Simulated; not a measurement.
The parent structure is Au in the fcc (Cu type) structure (space group Fm-3m, No. 225; a = 4.125 Å; relaxed with 0.1 eV smearing). Axes: x, y, z lie along the cube axes.

Level of theory: r2SCAN/PAW, no SOC.

Strains are applied to the cell and any free atomic positions relax; under biaxial strain the out-of-plane vector relaxes too.

One change was made to it. Results:

```csv
quantity,base,after
shortest interatomic distance,2.916 Å,2.807 Å
"pressure (mean of the normal stresses, compression positive)",0.0 GPa,2.7 GPa
energy relative to the base (free energy F),0 meV/atom,+13 meV/atom
```

Q: Name the change that was made.
A) strain tensor (xx, yy, zz, yz, xz, xy) = (+0.59, −2.35, +1.10, +0.43, −1.07, +0.74) %
B) biaxial strain −0.93 %, plane normal [001], relaxed out of plane
C) uniaxial strain ε_zz = −1.00 %
D) biaxial strain −3.74 %, plane normal [001], relaxed out of plane
E) biaxial strain −1.16 %, plane normal [001], relaxed out of plane

A: D, biaxial strain −3.74 %, plane normal [001], relaxed out of plane. For comparison, the energy relative to the base in the other runs: strain tensor (xx, yy, zz, yz, xz, xy) = (+0.59, −2.35, +1.10, +0.43, −1.07, +0.74) % gives +1.9 meV/atom; uniaxial strain ε_zz = −1.00 % gives +0.9 meV/atom; biaxial strain −0.93 %, plane normal [001], relaxed out of plane gives +0.5 meV/atom; biaxial strain −1.16 %, plane normal [001], relaxed out of plane gives +0.8 meV/atom.

Whether these cells are dynamically stable was not tested.
